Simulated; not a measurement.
Start from TiO$_{2}$ in the anatase structure (space group I4_1/amd, No. 141; a = 3.799 Å, c = 9.701 Å). Axes: x, y, z lie along a, b, c of the conventional cell.

(Cell as relaxed with PBE.)

Levels (PAW): PBE (420 eV, spin-orbit coupling left out); PBEsol (420 eV, scalar-relativistic without spin-orbit coupling).

Each level relaxes its own structure.

```json
[
 {"base": "volume per atom", "PBE": "11.67 Å³", "PBEsol": "11.31 Å³"},
 {"base": "lattice parameter a", "PBE": "3.799 Å", "PBEsol": "3.770 Å"},
 {"base": "band gap", "PBE": "2.13 eV", "PBEsol": "2.11 eV"}
]
```

One thing is altered: a pure shear with ε_xz = ε_zx = 0.0365, atoms relaxed at fixed cell.

```json
[
 {"quantity": "band gap", "PBE": "2.14 eV", "PBEsol": "2.13 eV"},
 {"quantity": "stress (xx, yy, zz, yz, xz, xy; compression positive)", "PBE": "(0.21, -1.27, 0.00, 0.00, -3.54, 0.00) GPa", "PBEsol": "(0.17, -1.29, -0.02, 0.00, -3.47, 0.00) GPa"},
 {"quantity": "energy relative to the base (free energy F)", "PBE": "+9.4 meV/atom", "PBEsol": "+8.9 meV/atom"}
]
```

PBE's band gap lies 0.017 eV above PBEsol's; PBE's energy relative to the base lies 0.5 meV/atom above PBEsol's. Neither level is exact; PBEsol is the comparison here, not a measurement.

The cells carry an imposed strain or load. No phonon test of stability was made. The final runs are not spin-polarised.
